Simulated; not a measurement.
# A computed series for Cu3Au: response to strain

Consider Cu₃Au in the Cu3Au type structure (space group Pm-3m, No. 221; a = 3.7346 Å; relaxed with 0.1 eV smearing). Axes: x, y, z lie along the cube axes.

Strains are applied to the cell and any free atomic positions relax; under biaxial strain the out-of-plane vector relaxes too; under stress the whole cell relaxes.

Level of theory: r2SCAN (PAW; 500 eV plane waves; no SOC).

Notes on the quantities. pressure: mean of the normal stresses, compression positive.

| change | pressure | volume per atom |
|---|---|---|
| base | 0.0 GPa | 13.02 Å³ |
| biaxial strain −0.22 %, plane normal [001], relaxed out of plane | 0.2 GPa | 13.00 Å³ |
| biaxial strain +2.60 %, plane normal [111], relaxed out of plane | -3.9 GPa | 13.40 Å³ |
| isotropic strain −2.72 % | 16.6 GPa | 11.99 Å³ |
| isotropic strain +0.71 % | -3.2 GPa | 13.30 Å³ |
| isotropic strain +2.41 % | ? | 13.99 Å³ |
| uniaxial strain ε_xx = −1.26 % | ? | 12.86 Å³ |
| uniaxial strain ε_yy = +3.63 % | -5.2 GPa | 13.49 Å³ |
| uniaxial strain ε_zz = +0.97 % | ? | 13.15 Å³ |
| uniaxial stress, 5 GPa compression along z | – | 12.95 Å³ |

**Question.** What belongs in the blanks?

**Answer.** 
- isotropic strain +2.41 %, pressure: -9.5 GPa
- uniaxial strain ε_xx = −1.26 %, pressure: 2.1 GPa
- uniaxial strain ε_zz = +0.97 %, pressure: -1.5 GPa

Beyond what the load breaks, stability against distortions was not tested. The final runs are not spin-polarised.
